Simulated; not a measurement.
A set of cells, compared by their work function (top / bottom face where they differ).

Cell A: a slab of Cu (fcc, Fm-3m) cut along (111), 30 atoms, hexagonal cell of 5.13 Å (22.8 Å²), symmetry P-3m1 within 0.02 Å, 15.5 Å thick under 15 Å of vacuum, in-plane vectors held at the crystal's; planes from bottom to top: F | Cu4 × 7 | F; added, foreign or displaced atoms, above the top plane and below the bottom plane: two times F bound to 3 Cu at 2.10 Å; spin state with PBE: run without spin, k-point mesh 10×10×1.
```
CELL_PARAMETERS angstrom
      5.13338     0.00000     0.00000
      2.56669     4.44564     0.00000
      0.00000     0.00000    30.62784
ATOMIC_POSITIONS crystal
  Cu 0.00352 0.00352 0.29489
  Cu 0.49296 0.00352 0.29489
  Cu 0.00352 0.49296 0.29489
  Cu 0.50000 0.50000 0.29902
  Cu 0.16667 0.16667 0.36127
  Cu 0.66795 0.16410 0.36397
  Cu 0.16410 0.66795 0.36397
  Cu 0.66795 0.66795 0.36397
  Cu 0.83479 0.33260 0.43151
  Cu 0.33260 0.33260 0.43151
  Cu 0.83333 0.83333 0.43201
  Cu 0.33260 0.83479 0.43151
  Cu 0.00000 0.00000 0.50000
  Cu 0.50000 0.00000 0.50000
  Cu 0.00000 0.50000 0.50000
  Cu 0.50000 0.50000 0.50000
  Cu 0.16667 0.16667 0.56799
  Cu 0.66740 0.16521 0.56849
  Cu 0.16521 0.66740 0.56849
  Cu 0.66740 0.66740 0.56849
  Cu 0.83590 0.33205 0.63603
  Cu 0.33205 0.33205 0.63603
  Cu 0.83333 0.83333 0.63873
  Cu 0.33205 0.83590 0.63603
  Cu 0.99648 0.99648 0.70511
  Cu 0.50704 0.99648 0.70511
  Cu 0.99648 0.50704 0.70511
  Cu 0.50000 0.50000 0.70098
  F  0.16667 0.16667 0.75249
  F  0.83333 0.83333 0.24751
```

Cell B: a slab of Cu (fcc, Fm-3m) cut along (111), 16 atoms, oblique cell of 5.13 × 2.57 Å (11.4 Å²), symmetry P2/m within 0.02 Å, 15.3 Å thick under 15 Å of vacuum, in-plane vectors held at the crystal's; planes from bottom to top: F | Cu2 × 7 | F; added, foreign or displaced atoms, above the top plane and below the bottom plane: two times F bound to 3 Cu at 1.97–2.09 Å; spin state with PBE: run without spin, k-point mesh 10×21×1.
```xyz
16
Lattice="5.1334 0.0000 0.0000 1.2833 2.2228 0.0000 0.0000 0.0000 30.6278" Properties=species:S:1:pos:R:3 pbc="T T T"
Cu     0.0211    -0.0117     9.0062
Cu     2.5124     0.0320     9.1118
Cu     1.2627     0.7533    11.0916
Cu     3.8415     0.7462    11.1548
Cu     5.1313     1.4824    13.2237
Cu     2.5550     1.4881    13.2148
Cu     0.0000     0.0000    15.3139
Cu     2.5667     0.0000    15.3139
Cu     1.2854     0.7404    17.4042
Cu     3.8618     0.7347    17.4130
Cu     5.1541     1.4695    19.5362
Cu     2.5752     1.4766    19.4731
Cu    -0.0211     0.0117    21.6216
Cu     2.6210    -0.0320    21.5160
F      1.4566     0.6406    22.9604
F      4.9601     1.5822     7.6674
```

Plane-wave PAW calculations with the program, its default PAW set, cutoff 420 eV, 500 eV for r2SCAN. The structures are at rest with PBE, within the held lattices; other levels are single points on them. Neutral cells; Fermi-Dirac smearing of at most 0.10 eV in the solids, energies taken to zero width. The lattices are those relaxed with PBE, so at other levels the solids can be strained, which adds to the spread. Larger cells are relaxed from a start prepared with the learned potential CHGNet till forces fall under 0.03 eV/Å, which some starts already meet. Cells are local rest points, mostly with their start's symmetry. No Hubbard U is applied. No correction for cell size. A dispersion term ran beside these levels; it doesn't touch the electrons. Vacuum level less Fermi level; the slabs are metallic.

**Question.** Give the work function (top / bottom face where they differ) (eV) at the level PBE, cell by cell.

**Answer.** 
```
system   PBE
------  ----
A       5.70
B       6.70
```

With PBE the top face's value of B exceeds that of A by 1 eV.

**Question.** How do the other levels compare?

**Answer.** 
| cell | r2SCAN |
|---|---|
| A | 5.77 |
| B | 6.89 |

With r2SCAN the top face's value of B exceeds that of A by 1.12 eV.
